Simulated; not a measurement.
Base system: PbSe in the rock salt structure (space group Fm-3m, No. 225).

```yaml
crystal:
  lattice:
    - [0.00000, 3.02042, 3.02042]
    - [3.02042, 0.00000, 3.02042]
    - [3.02042, 3.02042, 0.00000]
  atoms:
    - { symbol: Pb, position: [0.00000, 0.00000, 0.00000] }
    - { symbol: Se, position: [0.50000, 0.50000, 0.50000] }
```

Cartesian axes are those of the cell as printed.

Calculations: Kohn–Sham DFT with the LDA functional, run with PAW and 420 eV plane waves, spin-orbit coupling left out.

Before the change:

| Quantity | Value |
|---|---|
| Pressure | 0.0 GPa |
| Shortest interatomic distance | 3.020 Å |

Modification: uniaxial strain ε_zz = −3.00 %, all other strain components held at zero, atoms relaxed at fixed cell.

Task: How does this affect the energy relative to the base and the pressure?

Result: The energy goes up by 13 meV/atom; the pressure (mean of the normal stresses, compression positive) goes from zero to 2.0 GPa.

Stability against distortions was not tested. The final runs are not spin-polarised. Gaps under 0.05 eV, about the width of the smearing, are given as zero.
